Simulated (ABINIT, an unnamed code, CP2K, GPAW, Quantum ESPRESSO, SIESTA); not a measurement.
## Code comparison for Sr (P6_3/mmc, 2 atoms in the cell)

Self-consistent single point, at a second geometry (lattice scaled by 0.98). First geometry:

```
CELL_PARAMETERS angstrom
      4.25862     0.00000     0.00000
     -2.12931     3.68807     0.00000
      0.00000     0.00000     6.97482
ATOMIC_POSITIONS crystal
  Sr 0.33333 0.66667 0.25000
  Sr 0.66667 0.33333 0.75000
```

Shared settings, as the unnamed code writes them: kpoints.mp_grid.grid = 12 12 7; scf.occupations.method = gaussian; scf.occupations.width = 0.272 eV. Potentials and cutoffs stand in the table.

| code | model | ΔF from the first geometry (meV/atom) | pressure (GPa) | cutoff |
|---|---|---|---|---|
| ABINIT | PBEsol, norm-conserving pseudopotentials (PseudoDojo nc-sr-04 PBEsol standard) | -3.3 | 0.19 | 34 Ha |
| GPAW | PBEsol, GPAW PAW datasets PBEsol (made by gpaw-setup) | -1.6 | 0.25 | 550 eV |
| unnamed code | PBEsol, PAW files made with PBE | -3.3 | 0.20 | default |
| CP2K | PBEsol, GPW, DZVP-MOLOPT-SR-GTH basis, GTH-PBE potentials (GTH_POTENTIALS) | 6.1 | 0.72 | grid 500 Ry |
| SIESTA | GGA PBEsol, numerical atomic orbitals DZP, PseudoDojo PBEsol standard norm-conserving potentials (rewritten from UPF to PSML) | 93.6 | 5.61 | grid 350 Ry |
| Quantum ESPRESSO | PBEsol, GBRV 1.5 ultrasoft (PBESOL) pseudopotentials | -3.0 | 0.19 | 40 Ry |

The spread over the programs that give each value: ΔF from the first geometry within 96.9 meV/atom; pressure within 5.42 GPa.

CP2K and SIESTA use small atom-centred bases, whose incompleteness enters pressures, forces and empty levels differently from a plane-wave cutoff. The unnamed code's pressure is given at a fixed set of plane waves, as the other plane-wave codes print theirs. In the pressure, SIESTA (by 5.42) lies more than 1 GPa from the median of the plane-wave programs.

The starting cell comes from a database of computed structures (which also holds hypothetical and non-ambient phases and stackings), without a prior relaxation at this level. Its lattice was rescaled by a random factor within 2.5 % of one. For this run, on top of that: lattice scaled by 0.98.

Left out of this page: Elk and FLEUR (not drawn, or without a comparable value).

Keys are those of the unnamed code.
